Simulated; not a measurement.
## BeI2 (Ibam, No. 72)

These are LDA (PAW) values and carry that method's errors.

Numerical settings: plane-wave cutoff 500 eV, 10×10×10 k mesh, gaussian smearing 0.02 eV, scalar-relativistic PAW data made under PBE.

Cell (relaxed at this level):

```cif
data_Be4I8
_chemical_formula_sum 'Be4 I8'
_space_group_name_H-M_alt 'Ibam'
_space_group_IT_number 72
_space_group_name_Hall '-I 2 2c'
_cell_length_a 5.83404
_cell_length_b 10.93380
_cell_length_c 5.89200
_cell_angle_alpha 90.000
_cell_angle_beta 90.000
_cell_angle_gamma 90.000
loop_
_atom_site_label
_atom_site_type_symbol
_atom_site_symmetry_multiplicity
_atom_site_Wyckoff_symbol
_atom_site_fract_x
_atom_site_fract_y
_atom_site_fract_z
_atom_site_occupancy
Be1 Be 4 a 0.00000 0.00000 0.25000 1
I1 I 8 j 0.22774 0.12155 0.00000 1
```
(The calculation used a cell of 6 atoms; values per cell refer to that cell.)

```yaml
band_gap: 3.59 eV (on the SCF k mesh)
```

Note: the volume lies 9 % below that of the published cell.

Spin–orbit coupling is not included; with these elements it can move the gap by several tenths of an eV or more.

The computed numbers hold no vibrational or temperature effects.

It cost very roughly 8 core-minutes of CPU time.
